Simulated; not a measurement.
```yaml
crystal:
  lattice:
    - [7.92603, 0.00000, 0.00000]
    - [0.00000, 6.86075, 0.00000]
    - [0.00000, 0.00000, 6.53444]
  atoms:
    - { symbol: Ga, position: [0.00000, 0.32602, 0.99458] }
    - { symbol: Ga, position: [0.50000, 0.32602, 0.99458] }
    - { symbol: Ga, position: [0.25000, 0.84080, 0.00775] }
    - { symbol: Ga, position: [0.75000, 0.84080, 0.00775] }
    - { symbol: Ga, position: [0.25000, 0.15920, 0.50775] }
    - { symbol: Ga, position: [0.75000, 0.15920, 0.50775] }
    - { symbol: Ga, position: [0.50000, 0.67398, 0.49458] }
    - { symbol: Ga, position: [0.00000, 0.67398, 0.49458] }
    - { symbol: As, position: [0.00000, 0.33136, 0.37476] }
    - { symbol: As, position: [0.50000, 0.33136, 0.37476] }
    - { symbol: P, position: [0.25000, 0.83542, 0.37491] }
    - { symbol: P, position: [0.75000, 0.83542, 0.37491] }
    - { symbol: P, position: [0.25000, 0.16458, 0.87491] }
    - { symbol: P, position: [0.75000, 0.16458, 0.87491] }
    - { symbol: As, position: [0.50000, 0.66864, 0.87476] }
    - { symbol: As, position: [0.00000, 0.66864, 0.87476] }
```

The mixing enthalpy is taken against the end members in the wurtzite type (which need not be the stable form of GaP and GaAs), relaxed in the same cell and mesh.

Methods: PBE (plane waves to 420 eV, PAW); HSE06 (plane waves to 420 eV, PAW). Geometries and values that name no level are of the first. Spin–orbit coupling is left out; PBE gaps are too small against experiment. Its k-point mesh 3×4×4, Fermi–Dirac width 0.01 eV. HSE06 ran on meshes of its own (2×3×3); its edges and gaps are taken over the mesh and over extra points off it, mostly where PBE has its edges.

**Question.** Give the composition and order of this alloy cell, and its volume, bond lengths, mixing enthalpy and gap.

**Answer.** A 16-atom cell of Ga(P,As) started in the wurtzite structure, site fractions P 0.500, As 0.500, short-range order -0.33 among the nearest mixed sites of the first mixed sublattice (0 is random, a negative value favours unlike neighbours), space group Pmc2_1 at the end, an ordered arrangement that its symmetry holds.
The volume per atom comes out as 22.21 Å³, the As–Ga bonds (within 1.22 times the sum of covalent radii) comes out as 2.473 Å on average, from 2.465 to 2.485 (16) and the Ga–P bonds (within 1.22 times the sum of covalent radii) comes out as 2.397 Å on average, from 2.385 to 2.401 (16). The mixing enthalpy per site of the mixed sublattice comes out as 12 meV and the departure of the mean lattice parameter from Vegard's line comes out as under 0.15 %, inside the noise of the relaxations. The PBE gap over the mesh and listed points off it comes out as 0.82 eV and the HSE06 gap (2×3×3 mesh) is 1.67 eV.
